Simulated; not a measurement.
Results of LDA (PAW) for CoAl (model structure, Cmcm, No. 63).

Run with plane-wave cutoff 520 eV, 20×20×16 k mesh (along the axes of the cell as run), Fermi–Dirac smearing 0.05 eV, spin-polarised with parallel moments, scalar-relativistic PAW data made under PBE.

Cell (relaxed at this level):

```xyz
4
Lattice="1.3253 -4.5370 0.0000 1.3253 4.5370 0.0000 0.0000 0.0000 3.8783" Properties=species:S:1:pos:R:3 pbc="T T T"
Al     1.3253    -1.4458     0.9696
Co     1.3253    -3.8841     0.9696
Al     1.3253     1.4458     2.9088
Co     1.3253     3.8841     2.9088
```
Starting moments (μB, in the order of the record's atoms Al Co Al Co): 0.0 3.0 0.0 3.0.

Estimate the bulk modulus that the calculation returns.


bulk modulus: 178 GPa

The run finds no gap.

Note: the magnetic order was assumed, not searched for or taken from measurement; the bulk modulus is −V dP/dV from two relaxed cells at ±2 % in volume; the moments ended far under their starting size, a low-moment state that need not be the lowest; the cell keeps the symmetry of its start, so it can be a saddle point.

Cost on a shared machine: around 15 core-minutes (rough).

A model structure was made by putting elements into a prototype or built by hand; it is no filed structure, need not be a known phase, and can be a saddle point held by its symmetry.

The program is a code for electronic structure.
